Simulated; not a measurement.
Band offsets of GaAs less AlP at a (111) junction, both in the zinc blende type on the lattice of GaAs, plain interfaces, from a 9/9 superlattice relaxed at PBE. Every level ran on that geometry; hybrids on coarser meshes.

Values marked by level come from PBE (plane waves to 420 eV, PAW); HSE06 (plane waves to 420 eV, PAW); HSE06 with spin-orbit coupling (plane waves to 420 eV, PAW). Geometries and values that name no level are of the first. Values not marked SOC have no spin–orbit coupling; PBE gaps are too small against experiment. Its k-point mesh 9×9×1, Fermi–Dirac width 0.01 eV. HSE06 ran on meshes of its own (6×6×2, 6×6×1); its edges and gaps are taken over the mesh and over extra points off it, mostly where PBE has its edges.

| level | valence offset (eV) | conduction offset (eV) | alignment |
|---|---|---|---|
| PBE | +0.59 | -0.65 | type I |
| HSE06 edges, PBE line-up | [?] | [?] | [?] |
| HSE06 | [?] | [?] | – |
| HSE06+SOC | [?] | [?] | [?] |

### Question
What belongs in the gaps?

### Answer

- HSE06 edges, PBE line-up, valence offset (eV): +0.66
- HSE06 edges, PBE line-up, conduction offset (eV): -0.41
- HSE06 edges, PBE line-up, alignment: type I
- HSE06, valence offset (eV): +0.68
- HSE06, conduction offset (eV): -0.38
- HSE06+SOC, valence offset (eV): +0.80
- HSE06+SOC, conduction offset (eV): -0.38
- HSE06+SOC, alignment: type I

Against the last row, PBE's valence offset differs by -0.21 eV and its conduction offset by -0.27 eV (PBE less that row).
